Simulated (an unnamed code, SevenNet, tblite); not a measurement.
## Tetragonal perovskite PbTiO3, lattice parameter a

Reference value: 3.88 Å (measured, 0 K, extrapolated to 0 K; as tabulated in Zhang et al. (2017), arXiv:1702.04817).

```tsv
level (code)	value (Å)	difference (%)
GFN1-xTB (tblite)	3.750	-3.35
SevenNet-0	3.837	-1.11
LDA (unnamed code)	3.855	-0.64
PBE+SOC (unnamed code)	3.840	-1.03
PBEsol+SOC (unnamed code)	3.849	-0.80
r²SCAN (unnamed code)	3.843	-0.95
HSE06 (unnamed code)	3.808	-1.86
```

Closest of the levels: LDA (-0.64 %). Among them GFN1-xTB (-3.35 %) misses by most. All 7 levels lie below the reference. The lattice parameter a alone hides large differences in the long axis c, which is 4.055 Å with LDA but 4.796 Å with PBE+SOC.

The measured value isn't corrected to a static lattice, so vibrations enter the comparison.  Density-functional levels without +SOC have no spin–orbit coupling. GFN1-xTB: the method was fitted mainly to molecules. GFN1-xTB: the run uses a supercell at the zone centre in place of a k mesh. SevenNet-0: the cell is strongly elongated (c = 4.844 Å), much like that of PBE+SOC; the potential was trained on PBE and PBE+U data. PBE+SOC: the cell's volume is over a tenth larger than the published one, in the same polar tetragonal phase (P4mm): PBE's known overestimate of the long axis c. Cutoffs and k meshes differ between the levels. The unnamed code's density-functional and Hartree–Fock values are scalar-relativistic unless marked +SOC, with PAW data made under PBE.

Machine-learned potentials (SevenNet-0) are trained on DFT data: a solid inside that data is no test of them.

Differences are worked out from the printed values.

The unnamed code is an electronic-structure program.
